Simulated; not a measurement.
# PbS, pressure series

Consider PbS in the rock salt structure (space group Fm-3m, No. 225; a = 5.903 Å).

Cell and atoms are relaxed at each pressure.

Computed with an electronic-structure code, PBEsol, PAW, cutoff 420 eV, no spin-orbit coupling.

Notes on the quantities. band gap: uncertain: the edges found look like a band crossing or inverted bands; the base alone.

| change | band gap | volume per atom |
|---|---|---|
| base | 0.19 eV | 25.71 Å³ |
| pressure −2 GPa | 0.33 eV | 26.66 Å³ |
| pressure 0.3 GPa | 0.17 eV | 25.58 Å³ |
| pressure 0.7 GPa | 0.15 eV | [?] |
| pressure 1.5 GPa | 0.10 eV | 25.10 Å³ |
| pressure 3 GPa | zero | 24.56 Å³ |
| pressure 10 GPa | zero | 22.62 Å³ |

Problem. What belongs in the blanks?

Solution. 
- pressure 0.7 GPa, volume per atom: 25.42 Å³

Spin-orbit coupling, missing from the scalar runs, can matter with Pb. Load acts through the strain it causes; cell and atoms are relaxed under it. No phonon test of stability was made. Competing high-pressure phases were not computed. The base started in P3_121 and relaxed to Fm-3m at this level. All final runs are without spin polarisation. Gaps under 0.05 eV, about the width of the smearing, are given as zero. A zero or small gap of PbS can be the functional's error rather than a property of the material.
